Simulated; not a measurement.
Starting geometry of a relaxation of a model of amorphous Si30O12N32, as a machine-learned potential (CHGNet) left it. It is a model cell: composition and starting density were chosen by hand, and all elements were melted together.

```
CELL_PARAMETERS angstrom
     10.02885     0.00000     0.00000
      0.00000    10.02885     0.00000
      0.00000     0.00000    10.02885
ATOMIC_POSITIONS crystal
  Si 0.29500 0.70549 0.83190
  Si 0.54056 0.00677 0.13405
  Si 0.64298 0.79742 0.63912
  Si 0.46985 0.99431 0.46283
  Si 0.62419 0.15125 0.58852
  Si 0.56930 0.71518 0.18425
  Si 0.82843 0.56401 0.61046
  Si 0.94640 0.22810 0.79763
  Si 0.04850 0.38325 0.64341
  Si 0.07638 0.67206 0.75411
  Si 0.86153 0.73068 0.16588
  Si 0.10805 0.12014 0.12271
  Si 0.01841 0.93295 0.89529
  Si 0.68260 0.36036 0.82555
  Si 0.35834 0.15318 0.23684
  Si 0.92195 0.47105 0.30062
  Si 0.84424 0.97421 0.15741
  Si 0.22539 0.29536 0.90273
  Si 0.67269 0.48365 0.12088
  Si 0.17814 0.30813 0.34765
  Si 0.31036 0.02820 0.93162
  Si 0.82725 0.14741 0.99810
  Si 0.43594 0.72307 0.45355
  Si 0.71773 0.37319 0.40264
  Si 0.54996 0.50515 0.60258
  Si 0.43420 0.46698 0.32598
  Si 0.45384 0.50195 0.98825
  Si 0.50612 0.80720 0.90861
  Si 0.28215 0.50784 0.57504
  Si 0.42563 0.23927 0.69895
  O  0.32410 0.41574 0.95265
  O  0.62861 0.83419 0.80015
  O  0.92367 0.26976 0.63891
  O  0.78550 0.72543 0.60315
  O  0.82975 0.85976 0.27114
  O  0.95692 0.62040 0.23234
  O  0.90859 0.85068 0.05009
  O  0.15772 0.65307 0.90652
  O  0.71577 0.21797 0.46958
  O  0.36533 0.87180 0.48968
  O  0.15460 0.25484 0.04198
  O  0.62080 0.94986 0.55418
  N  0.84050 0.48379 0.45733
  N  0.82100 0.29319 0.90358
  N  0.09330 0.32083 0.80016
  N  0.76519 0.39605 0.23455
  N  0.70424 0.05506 0.08760
  N  0.02272 0.82831 0.77276
  N  0.60755 0.42472 0.96937
  N  0.35535 0.87537 0.85644
  N  0.44281 0.64600 0.90075
  N  0.32235 0.17253 0.82369
  N  0.04549 0.37255 0.28865
  N  0.45470 0.14023 0.55725
  N  0.40243 0.09185 0.07120
  N  0.52403 0.67990 0.59895
  N  0.14930 0.99809 0.99522
  N  0.60064 0.22820 0.74162
  N  0.41117 0.41435 0.65957
  N  0.17251 0.37880 0.52565
  N  0.71922 0.65077 0.11796
  N  0.23828 0.64443 0.67656
  N  0.56762 0.44452 0.43536
  N  0.91808 0.07168 0.86421
  N  0.49490 0.53599 0.16503
  N  0.34758 0.32161 0.29525
  N  0.34076 0.57896 0.42335
  N  0.69678 0.48168 0.69645
  N  0.48753 0.04999 0.30066
  N  0.93708 0.11345 0.13668
  N  0.19145 0.12930 0.27591
  N  0.98139 0.54344 0.68331
  N  0.54565 0.75920 0.33612
  N  0.53317 0.84316 0.07417
```

Level of theory: PBE, scalar-relativistic without spin-orbit coupling (plane waves to 420 eV, PAW). Sampling: the zone centre alone; Fermi-Dirac width 0.02 eV; no spin polarisation. The cell may change its volume, not its shape.

Bonds are counted up to Si-Si 2.60 Å, Si-O 2.12 Å, Si-N 2.08 Å, O-O 1.58 Å, O-N 1.64 Å, N-N 1.70 Å. Two cations that share two anions don't count as bonded, nor two that share one unless they lie closer than Si-Si 2.38 Å.

Problem. What does the relaxation do?

Solution. The energy falls by 11 meV/atom in 11 steps, and the largest force component goes from 0.94 to 0.012 eV/Å. Self-consistency was reached. The volume changes by -3.5 %, to 973.8 Å³ (the energy change holds a step of up to some meV/atom where a fresh plane-wave basis is taken at the new cell). Stress components of up to 5.9 GPa stay. Mean coordination at one set of cut-offs (metal atoms count anions alone where O, N, F or Cl are present): Si 4.00 to 4.00, O 2.17 to 2.17, N 2.94 to 2.94. A later run seeded with moments lost them.

Problem. Which 6 atoms move most, and how (Å, apart from the cell's own change and a common shift)?

Solution. 
| atom | dx | dy | dz |
|---|---|---|---|
| N53 | 0.06 | -0.02 | -0.24 |
| N43 | 0.11 | -0.10 | 0.01 |
| O32 | 0.15 | 0.02 | 0.01 |
| N48 | -0.14 | 0.00 | -0.03 |
| O38 | 0.03 | 0.12 | 0.04 |
| Si13 | -0.06 | -0.07 | 0.08 |
